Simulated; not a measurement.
Quick settings and what they miss: CsPbCl3 (Amm2, 10 atoms in the cell)

Self-consistent single point.

```yaml
crystal:
  lattice:
    - [5.85636, 0.00000, 0.00000]
    - [0.00000, 5.64863, 5.65683]
    - [0.00000, -5.64863, 5.65683]
  atoms:
    - { symbol: Cs, position: [0.50000, 0.99499, 0.99499] }
    - { symbol: Cs, position: [0.50000, 0.48979, 0.48979] }
    - { symbol: Pb, position: [0.00000, 0.49343, 0.99215] }
    - { symbol: Pb, position: [0.00000, 0.99215, 0.49343] }
    - { symbol: Cl, position: [0.00000, 0.68459, 0.30189] }
    - { symbol: Cl, position: [0.00000, 0.30189, 0.68459] }
    - { symbol: Cl, position: [0.50000, 0.98961, 0.49171] }
    - { symbol: Cl, position: [0.50000, 0.49171, 0.98961] }
    - { symbol: Cl, position: [0.00000, 0.80461, 0.80461] }
    - { symbol: Cl, position: [0.00000, 0.18523, 0.18523] }
```

Level of theory: PBEsol, PAW files made with PBE (plane waves).

Base settings: basis.ecutwfc = 30.9 Ry; kpoints.mp_grid.grid = 3 2 2; hamiltonian.xc = pbesol; hamiltonian.pseudopotentials = {kind: paw} (the program's default PAW files); scf.occupations.method = fixed.

Tight run (finer mesh or higher cutoff; not a proven limit): basis.ecutwfc: 30.9 Ry → 43.4 Ry; kpoints.mp_grid.grid: 3 2 2 → 5 3 3; scf.convergence.dr2_threshold: default (1e-07 eV) → 1e-09 eV. It gave top of the valence band (on the code's own zero) 2.58 eV; gap on the k-point mesh 2.68 eV; pressure -1.75 GPa; largest force (vector length) 0.047 eV/Å.

Quick runs, as changes from the base:
- A: the base itself
- B: basis.ecutwfc: 30.9 Ry → 15.4 Ry; kpoints.mp_grid.grid: 3 2 2 → 2 2 2

Gaps are read on each run's own Γ-centred mesh. This perovskite's band edges lie at the zone boundary along the first axis, which an even division there (B) holds and an odd one (A and the tight run) skips. The tight run's gap is thus itself too wide, and the gap column mostly shows which k-points were sampled, not how good a run is.

The count of work is k-points × plane waves × bands × iterations; it is no time. 

Pressures in the table are the program's without its Pulay estimate, at a fixed set of plane waves; the tight run's value above holds the estimate.

The starting cell comes from a database of computed structures (which also holds hypothetical and non-ambient phases and stackings), without a prior relaxation at this level. Its lattice was rescaled by a random factor within 2.5 % of one. Spin-orbit coupling is off.

```csv
run,energy less tight (meV/atom),pressure less tight (GPa),largest miss in a force vector (eV/Å),gap on the mesh less tight (eV),count of work / tight
A,-2.2,-0.03,0.012,0.220,0.22
B,797.6,-18.33,0.034,-0.211,0.086
```

Among the runs at the tight run's level, the energy misses run from 2.2 to 797.6 meV/atom.

Left out of this page: 4 runs of the series outside the window shown, repeating another row's setting, or not comparable.

Keys are those of the program.
